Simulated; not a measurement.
Partial pair distribution functions of a relaxed model of amorphous Si24O48Ti, broadened by 0.06 Å; density 2.25 g/cm³. These are PBE, scalar-relativistic without spin-orbit coupling (plane waves to 420 eV, PAW) values and carry that method's errors. The usual formal charges leave 4 electrons over, so the level spacing at the Fermi energy parts defect or band states and needn't be the band gap. The run was spin-unpolarised, though the electrons left over could carry a moment.

It comes from a melt-quench run on a machine-learned potential (CHGNet), relaxed afterwards by DFT. O atoms were pushed apart under 1.9 Å during the dynamics, to hinder bonds among them. The hot cell was widened where its pressure passed 15 GPa and brought back towards the set density. It is the lowest in DFT energy of 2 quenches. It is a model cell: composition and starting density were chosen by hand, and all elements were melted together. No dispersion term was used. Its density started from a set value of 2.25 and ended at 2.25 g/cm³. Cooling (nominally 320 K/ps over its main leg) ran many orders faster than in experiment, which tends to leave more defects and strain. Values belong to this one cell and scatter from quench to quench. The volume was held where the preparation left it, at a PBE pressure of 0.5 GPa. Stress components on the final sampling reach 2.0 GPa. On a 2×2×2 Γ-centred mesh force components of up to 0.13 eV/Å stay, since the relaxation ran on the zone centre alone.

```
r (Å)  g Si-O  g O-Ti  g Si-Si  g O-O
-----  ------  ------  -------  -----
1.35     0.00    0.00     0.00   0.00
1.45     0.29    0.00     0.00   0.00
1.55     7.33    0.00     0.00   0.00
1.65    15.17    0.55     0.00   0.00
1.75     3.29    6.66     0.00   0.00
1.85     0.49    8.01     0.00   0.00
1.95     0.05    1.39     0.00   0.00
2.05     0.00    0.02     0.00   0.00
2.15     0.00    0.00     0.00   0.00
2.25     0.00    0.00     0.00   0.00
2.35     0.00    0.00     0.00   0.02
2.45     0.00    0.00     0.00   0.50
2.55     0.00    0.00     0.00   3.44
2.65     0.00    0.00     0.09   6.05
2.75     0.00    0.00     0.73   3.81
2.85     0.05    0.00     2.03   1.38
2.95     0.29    0.00     3.97   0.40
3.05     0.65    0.00     4.14   0.41
3.15     0.74    0.00     3.09   0.49
3.25     0.77    0.00     1.32   0.48
3.35     0.72    0.12     0.22   0.45
3.45     0.71    1.53     0.01   0.37
3.55     1.07    1.50     0.01   0.50
3.65     1.06    0.99     0.14   0.60
3.75     1.34    0.70     0.36   0.61
3.85     1.34    1.34     0.33   0.55
3.95     1.23    1.15     0.20   0.51
4.05     1.72    2.58     0.32   0.63
4.15     2.08    1.83     0.70   0.75
4.25     2.06    1.30     0.85   0.77
4.35     1.05    2.39     0.66   0.73
4.45     0.65    0.72     0.86   1.00
4.55     0.71    0.57     1.04   1.39
4.65     0.68    1.09     1.11   1.54
4.75     0.63    2.50     1.01   1.46
4.85     0.58    1.88     1.22   1.07
4.95     0.65    0.92     1.45   1.25
5.05     0.77    0.18     1.43   1.38
5.15     0.84    0.00     1.27   1.54
```

Within 2.00 Å each Si has 3.92 O neighbours on average.
